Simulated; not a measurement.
Take WC (space group P-6m2, No. 187; a = 2.9226 Å, c = 2.8464 Å; relaxed with 0.1 eV smearing) as the base. Axes: x lies along a and z along c of the hexagonal cell.

The values are results of plane-wave PAW DFT at the PBE level (unnamed code 420 eV), no spin-orbit coupling, earlier PAW set, not measurements.

For the base:

Shortest interatomic distance: 2.207 Å
Band gap: zero

Now apply this change: a pure shear with ε_xz = ε_zx = 0.0022; the atoms relax in the strained cell.

### Question
Estimate the effect on the stress.

### Answer
The stress (xx, yy, zz, yz, xz, xy; compression positive) amounts to (0.0, 0.0, 0.0, 0.0, -1.3, 0.0) GPa.

### Question
What does the calculation give for the energy relative to the base after the change?

### Answer
The energy is nearly the same.

### Question
Predict the new shortest interatomic distance.

### Answer
The shortest interatomic distance drops by 0.004 Å to 2.203 Å.

### Question
What happens to the band gap?

### Answer
The band gap is still zero.

Whether these cells are dynamically stable was not tested. All final runs are without spin polarisation.
